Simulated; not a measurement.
The parent structure is NiTe2 in the CdI2 type structure (space group P-3m1, No. 164; a = 3.8485 Å, c = 5.2894 Å; not spin-polarised; layered, stacked along the Cartesian z axis; relaxed with 0.1 eV smearing).

Calculations: r2SCAN+rVV10/PAW, no spin-orbit coupling.

For the base:

```
Property   Result
--------  -------
Pressure  0.0 GPa
```

Now apply this change: an isotropic linear strain of −1.34 %, atoms relaxed at fixed cell.

Question: Estimate the effect on the energy relative to the base and pressure.

Answer: The energy rises by 7.4 meV/atom; the pressure (mean of the normal stresses, compression positive) goes from zero to 2.8 GPa.

No phonon test of stability was made. Seeded moments were not kept for the base. The final runs are not spin-polarised.
